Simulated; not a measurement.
**Cs$_{2}$O (space group R-3m, No. 166)**

```xyz
3
Lattice="2.1251 1.2269 7.5805 -2.1251 1.2269 7.5805 0.0000 -2.4538 7.5805" Properties=species:S:1:pos:R:3 pbc="T T T"
Cs     0.0000     0.0000     6.0646
Cs     0.0000     0.0000    16.6770
O      0.0000     0.0000     0.0000
```

The values are results of DFT with PBE, PAW potentials and a 420 eV plane-wave cutoff, no spin-orbit coupling, earlier PAW set, not measurements. Γ-centred 9×9×9 mesh, Fermi–Dirac width 0.05 eV.

| Quantity | Value |
|---|---|
| Volume per atom | 39.53 Å³ |
| Density | 3.95 g/cm³ |
| Band gap | 0.52 eV, indirect, L → Γ |
| Electron mass | 0.46 mₑ along c, 0.37 mₑ across |
| Total energy | -3969.908 eV/atom (σ→0; compares only within this code and set-up) |

Effective masses come from finite differences of ±0.01 Å⁻¹. Stability against distortions was not tested.
